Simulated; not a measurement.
The parent structure is PbTiO₃ (space group P4mm, No. 99; a = 3.860 Å, c = 4.260 Å).

Level of theory: PBEsol (PAW, no spin-orbit coupling).

One change was made to it. Results:

| quantity | base | after |
|---|---|---|
| band gap | 1.70 eV | 1.32 eV |
| gap character | indirect, X → Z | indirect, X → Z |
| lattice parameter a | 3.860 Å | 3.763 Å |

Which change produced these results?
A. pressure −2 GPa
B. pressure −1 GPa
C. pressure 9 GPa
D. pressure 1.8 GPa
E. pressure 30 GPa

E, pressure 30 GPa. For comparison, the band gap in the other runs: pressure −1 GPa gives 1.77 eV; pressure −2 GPa gives 1.83 eV; pressure 9 GPa gives 1.53 eV; pressure 1.8 GPa gives 1.63 eV.

With Pb present, leaving out spin-orbit coupling can change the band edges. Load acts through the strain it causes; cell and atoms are relaxed under it. No phonon test of stability was made. Competing high-pressure phases were not computed. All final runs are without spin polarisation.
